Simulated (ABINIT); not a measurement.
## A series of runs on Cs₂SnI₆ (Fm-3m, 9 atoms in the cell)

```
CELL_PARAMETERS angstrom
      0.00000     6.03110     6.03110
      6.03110     0.00000     6.03110
      6.03110     6.03110     0.00000
ATOMIC_POSITIONS crystal
  Cs 0.25000 0.25000 0.25000
  Cs 0.75000 0.75000 0.75000
  Sn 0.00000 0.00000 0.00000
  I  0.24495 0.75505 0.75505
  I  0.75505 0.24495 0.24495
  I  0.75505 0.24495 0.75505
  I  0.24495 0.75505 0.24495
  I  0.75505 0.75505 0.24495
  I  0.24495 0.24495 0.75505
```

Base run A: PBE, norm-conserving pseudopotentials (PseudoDojo nc-sr-05 PBE standard) (ABINIT), self-consistent single point.

Its settings: pseudos = [Cs.upf, Sn.upf, I.upf]; ecut = 72 Ry; ixc = 11; occopt = 7; tsmear = 0.02 eV; ngkpt = 4 4 4; nshiftk = 1; shiftk = 0 0 0; potentials = PseudoDojo nc-sr-05 PBE standard; nband = 47; kptopt = 1; nstep = 100; tolvrs = 1e-12.

The starting cell comes from a database of computed structures (which also holds hypothetical and non-ambient phases and stackings), without a prior relaxation at this level. Its lattice was rescaled by a random factor within 2.5 % of one.

ΔF is the free energy per atom less that of run A. 

```csv
run,"tsmear, occopt",ΔF (meV/atom),pressure (GPa),largest force (eV/Å),TS (meV/atom)
A,"0.02 eV, 7",0.00,-0.51,0.248,0.0
B,"0.05 eV, 7",-0.07,-0.50,0.238,0.2
C,"0.1 eV, 7",-0.27,-0.50,0.231,0.4
D,"0.05 eV, 3",-0.45,-0.50,0.229,0.8
E,"0.3 eV, 3",-39.3,0.04,0.055,104.4
F,"0.05 eV, 6",0.06,-0.51,0.246,0.0
```

Run D against A: The free energy stays essentially unchanged (within 1 meV/atom), the pressure hardly changes (-0.51 to -0.50 GPa) and the largest force goes from 0.248 to 0.229 eV/Å.

Run C against A: The free energy is nearly the same (within 1 meV/atom), the pressure hardly changes (-0.51 to -0.50 GPa) and the largest force goes from 0.248 to 0.231 eV/Å.

Run B against A: The free energy hardly moves (within 1 meV/atom), the pressure hardly changes (-0.51 to -0.50 GPa) and the largest force goes from 0.248 to 0.238 eV/Å.
